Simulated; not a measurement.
Base system: ZnCo$_{3}$C in the anti-perovskite structure (space group Pm-3m, No. 221; ferromagnetic; a cell from a computed database, its experimental status unchecked).

```xyz
5
Lattice="3.6838 0.0000 0.0000 0.0000 3.6838 0.0000 0.0000 0.0000 3.6838" Properties=species:S:1:pos:R:3 pbc="T T T"
Zn     0.0000     0.0000     0.0000
Co     0.0000     1.8419     1.8419
Co     1.8419     0.0000     1.8419
Co     1.8419     1.8419     0.0000
C      1.8419     1.8419     1.8419
```

The values are results of PBEsol (PAW; 420 eV plane waves; no spin-orbit coupling), not measurements.

One change was made to it. Results:

| quantity | base | after |
|---|---|---|
| density | 8.44 g/cm³ | 6.90 g/cm³ |
| shortest interatomic distance | 1.842 Å | 2.116 Å |
| largest site moment | 0.34 μB | 1.01 μB |

### Question
What was done to the base?
A. C → Ge
B. Zn → Be
C. C → Br

### Answer
A, C → Ge. For comparison, the largest site moment in the other runs: Zn → Be gives 0.33 μB; C → Br gives 0.73 μB.

No phonon test of stability was made. As relaxed here, ZnCo3Ge, BeCo3C and ZnCo3Br are hypothetical phases, not in the database extracts checked. Starting moments died away, wholly or in part, for Zn → Be; another magnetic solution may exist. No Hubbard U is applied and the magnetic state is the run's own (ZnCo3Br ferromagnetic); other magnetic orders, which need larger cells, were not tried and can change the gap.
